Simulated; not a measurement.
Consider a 16-atom cell of (Zn,Mg)(S,Se) started in the zinc blende structure, site fractions Zn 0.750, Mg 0.250, S 0.750, Se 0.250, short-range order -0.11 among the nearest mixed sites (0 is random, a negative value favours unlike neighbours), space group Imm2 at the end, an ordered arrangement that its symmetry holds. Its start:

```xyz
16
Lattice="0.0000 5.5889 5.5889 5.5876 0.0018 5.5871 5.5876 5.5871 0.0018" Properties=species:S:1:pos:R:3 pbc="T T T"
Zn     0.0502     0.0451    -0.0451
Zn     2.6962     2.7911    -0.0015
Zn     2.7953    -0.0077     2.7849
Zn     5.6378     2.7494     2.8395
Mg     0.0577     2.8493     2.7397
Zn     2.6962     5.5905     2.7978
Zn     2.7953     2.8040     5.5967
Mg     5.6453     5.5342     5.6437
S      1.4296     1.3522     1.3765
Se     4.2011     4.1908     1.3981
S      4.1820     1.3981     4.1908
S      7.0172     4.1709     4.1466
S      1.4296     4.2125     4.2368
Se     4.1243     6.9853     4.1926
S      4.1007     4.1926     6.9853
S      7.0172     7.0312     7.0069
```

The mixing enthalpy is taken against all four end members, weighted by the products of the site fractions (ZnS 0.5625, ZnSe 0.1875, MgS 0.1875, MgSe 0.0625), in the zinc blende type (which need not be the stable form of MgS and MgSe), relaxed in the same cell and mesh.

Values marked by level come from PBE (plane waves to 420 eV, PAW); HSE06 (plane waves to 420 eV, PAW). Geometries and values that name no level are of the first. Scalar-relativistic, without spin–orbit coupling; PBE gaps are too small against experiment. Its k-point mesh 4×4×4, Fermi–Dirac width 0.01 eV. HSE06 ran on meshes of its own (3×3×3); its edges and gaps are taken over the mesh and over extra points off it, mostly where PBE has its edges.

Problem. Predict the alloy's volume, bond lengths, mixing enthalpy and gap.

Solution. 
- volume per atom = 21.72 Å³
- S–Zn bonds (within 1.22 times the sum of covalent radii) = 2.383 Å on average, from 2.362 to 2.419 (18)
- Se–Zn bonds (within 1.22 times the sum of covalent radii) = 2.459 Å on average, from 2.429 to 2.482 (6)
- Mg–S bonds (within 1.22 times the sum of covalent radii) = 2.446 Å on average, from 2.436 to 2.451 (6)
- Mg–Se bonds (within 1.22 times the sum of covalent radii) = 2.519 Å on average, from 2.519 to 2.519 (2)
- mixing enthalpy per site of the first mixed sublattice = 38 meV
- departure of the mean lattice parameter from Vegard's line = under 0.15 %, inside the noise of the relaxations
- PBE gap over the mesh and listed points off it = 1.79 eV
- HSE06 gap (3×3×3 mesh) = 2.91 eV
